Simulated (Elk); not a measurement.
## Short convergence ladders for zinc-blende InN with one atom moved off its site (R3m, 2 atoms in the cell)

```
CELL_PARAMETERS angstrom
      0.00000     2.47755     2.47755
      2.47755     0.00000     2.47755
      2.47755     2.47755     0.00000
ATOMIC_POSITIONS crystal
  In 0.00583 0.00583 0.00583
  N  0.25000 0.25000 0.25000
```

Base method: LDA (PW92), all-electron FP-LAPW, Elk's shipped species files, APW+lo basis with extra local orbitals (Elk).

Base settings: rgkmax = 7.5; swidth = 0.000734986 Ha; ngridk = 4 4 4; gmaxvr = 14 1/bohr; nxlo = 2; lorbcnd = true; rmtscf = 0.84; lmaxi = 2; maxscl = 100.

**The k-point mesh**

The second cell is the first with its lattice scaled by 0.98.

Only quantities that move along the ladder and can be compared are tabulated.

| ngridk | free energy less the last step's (meV/atom) | energy of the compressed cell less the first (meV/atom) |
|---|---|---|
| 2 2 2 | 670.67 | 32.07 |
| 3 3 3 | 126.69 | 23.81 |
| 4 4 4 | 30.04 | 23.40 |
| 5 5 5 | 10.09 | 18.44 |
| 6 6 6 | 2.15 | 20.57 |
| 8 8 8 | 0.00 | 20.57 |

The energy of the compressed cell less the first is the same at 6 6 6 and 8 8 8, but that does not show convergence: 7 7 7, run at the wider smearing below, gives 18.71 meV/atom.

Coarsest ngridk that holds the free energy within 5 meV/atom of the last step, with all finer ones: 6 6 6; the step before is off by 10 meV/atom.

Two neighbours can agree and both be off: 3 3 3 and 4 4 4 differ by 0.41 meV/atom in the energy of the compressed cell less the first, yet both lie at least 2.8 meV/atom from the last step.

**The k-point mesh at a smearing width of 0.05 eV**

In this ladder: swidth = 0.00183747 Ha.

The second cell is the first with its lattice scaled by 0.98.

Only quantities that move along the ladder and can be compared are tabulated.

```csv
ngridk,free energy less the last step's (meV/atom),energy of the compressed cell less the first (meV/atom)
4 4 4,27.34,23.42
5 5 5,7.79,18.42
6 6 6,0.00,20.57
7 7 7,0.00,18.71
```

The free energy agrees at 6 6 6 and 7 7 7, but this ladder is too short to call it converged within 1 meV/atom: at the narrower smearing above, 6 6 6 still lies 2.15 meV/atom from 8 8 8.

Coarsest ngridk that holds the energy of the compressed cell less the first within 1 meV/atom: not settled: the last two steps still differ by 1.9 meV/atom, over half the tolerance, so the ladder does not show it.

On the base run: the starting cell has typed, rounded lattice constants, without a prior relaxation at this level. Its lattice was rescaled by up to half a per cent. One atom was moved a little off its site on purpose. Values depend on the basis (sphere radii, cutoffs, local orbitals), which need not be converged. The run gives no clean gap (levels at the Fermi energy touch, overlap or are partly filled at this smearing), which alone does not show that the compound is a metal. Without a gap this mesh is coarse (it stands for a supercell whose shortest vector is 14 Å).
